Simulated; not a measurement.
A structure of PtTe2 on PtTe2 (PtTe2 octahedral (1T); facing atoms over hollows or bridges) off equilibrium:

```
CELL_PARAMETERS angstrom
      3.97348     0.00000     0.00000
     -1.98674     3.44113     0.00000
      0.00000     0.00000    26.66000
ATOMIC_POSITIONS crystal
  Te 0.66667 0.33333 0.33758
  Pt 0.00000 0.00000 0.38972
  Te 0.33333 0.66667 0.44186
  Te 0.66667 0.33333 0.55814
  Pt 0.33333 0.66667 0.61028
  Te 0.00000 0.00000 0.66242
```

Calculation: PBE (plane waves to 420 eV, PAW). No spin–orbit coupling. Its k-point mesh 12×12×1, Fermi–Dirac width 0.05 eV. A dipole correction is on.

Problem. What forces act on the atoms (eV/Å, in the order given)?

Solution. 
```csv
atom,Fx,Fy,Fz
Te1,0.000,0.000,-0.349
Pt2,0.000,0.000,0.105
Te3,0.000,0.000,0.223
Te4,0.000,0.000,-0.283
Pt5,0.000,0.000,-0.046
Te6,0.000,0.000,0.349
```
